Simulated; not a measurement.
Base system: ZrS$_{2}$ in the CdI2 type structure (space group P-3m1, No. 164; layered, stacked along the Cartesian z axis).

```yaml
crystal:
  lattice:
    - [3.67469, 0.00000, 0.00000]
    - [-1.83735, 3.18238, 0.00000]
    - [0.00000, 0.00000, 5.86077]
  atoms:
    - { symbol: Zr, position: [0.00000, 0.00000, 0.00000] }
    - { symbol: S, position: [0.33333, 0.66667, 0.24616] }
    - { symbol: S, position: [0.66667, 0.33333, 0.75384] }
```

Cartesian axes are those of the cell as printed.

The values are results of r2SCAN+rVV10, no SOC, earlier PAW set, not measurements.

One thing is altered: uniaxial strain ε_yy = −0.49 %, all other strain components held at zero; the atoms relax in the strained cell.

Predict the stress tensor and what it implies for the stiffness.

Stress of the strained cell less that of the base (GPa, compression positive):
```
   0.14    0.00    0.00
   0.00    0.71    0.03
   0.00    0.03    0.04
```

Then −Δσ_ii/ε with ε = -0.0049 gives relaxed-ion elastic constants: C22 ≈ 145 GPa.

Stability against distortions was not tested.
